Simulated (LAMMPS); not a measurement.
Symmetric tilt boundaries about [1-10] in CdTe (zinc blende) at 0 K, each the lowest of many starting structures.

Computed with classical force field (static), pair style sw, file CdTe.sw; code LAMMPS.

```tsv
rotation (°)	energy	Σ	excess volume	plane
20.1	0.426 J/m²	33	0.41 Å	(118)
38.9	0.477 J/m²	9	0.36 Å	(114)
50.5	0.442 J/m²	11	0.26 Å	(113)
55.9	0.529 J/m²	41	0.43 Å	(338)
70.5	0.504 J/m²	3	0.50 Å	(112)
109	0.000 J/m²	3	0.00 Å	(111)
130	0.321 J/m²	11	0.14 Å	(332)
141	0.266 J/m²	9	0.22 Å	(221)
```

Caution (rows 20.1; 38.9; 55.9; 70.5): the lowest energy was reached by under three starts, so a lower structure may have been missed.

Caution: the zero energy of the (111) twin comes from the potential's short range. The twin keeps every atom's nearest neighbours and bond angles, so this potential can't tell it from the perfect crystal. In real CdTe its energy is small but not zero.

Caution: in zinc blende a boundary also has a polarity, which the axes of the two grains fix.
